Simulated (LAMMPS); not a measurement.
Consider a symmetric tilt boundary about [001] in Ni (fcc), boundary plane (15 1 0) of one grain on (15 -1 0) of the other (0 K).

Level of theory: classical force field (static), pair style eam, the elements' _u3.eam files (universal-3 set of Foiles, Baskes and Daw), run in LAMMPS.

The boundary energy (lowest found) is 0.826 J/m² and the excess volume is 0.12 Å. The Σ is 113. The rotation about the axis comes out as 7.628 °, the disorientation (full cubic symmetry) comes out as 7.628 ° and the largest excess energy of an atom comes out as 0.44 eV. The lattice constant at 0 K comes out as 3.520 Å and the cost comes out as around 2.0 core-minutes (rough).

Potential: the _u3.eam files of the LAMMPS distribution; the Cu file's header cites Foiles et al, Phys Rev B, 33, 7983 (1986).

Caution: the lowest energy was reached by 2 of 60 starts, so a lower structure may have been missed.
